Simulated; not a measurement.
Base system: Mg₂Ge in the anti-fluorite structure (space group Fm-3m, No. 225; a = 6.367 Å). Axes: x, y, z lie along the cube axes.

Computed with r2SCAN, PAW, 500 eV (without spin-orbit coupling).

It is then changed as follows: the cell is scaled by 0.9924 in all directions; the atoms relax in the strained cell.

Predict the stress tensor and what it implies for the stiffness.

Stress of the strained cell less that of the base (GPa, compression positive):
```
   1.34    0.00    0.00
   0.00    1.34    0.00
   0.00    0.00    1.34
```

Then B = −ΔP/(ΔV/V₀) with ΔV/V₀ = -0.0226 gives secant stiffness values (nonlinear terms included at this strain): B ≈ 59 GPa.

Stability against distortions was not tested.
